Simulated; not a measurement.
## Formation enthalpy of CsCl-type ScAu at several levels of theory

No measured value is used here.

```tsv
level (code)	value (eV/atom)
LDA	-0.856
PBE	(withheld)
PBEsol	-0.826
r²SCAN	-0.874
```

Q: Complete the blanks.

A: 
- PBE, value (eV/atom): -0.815

Density-functional levels without +SOC have no spin–orbit coupling, which shifts binding energies of heavy elements. Each level is taken at its own relaxed cell. The program's density-functional and Hartree–Fock values are scalar-relativistic unless marked +SOC, with PAW data made under PBE.
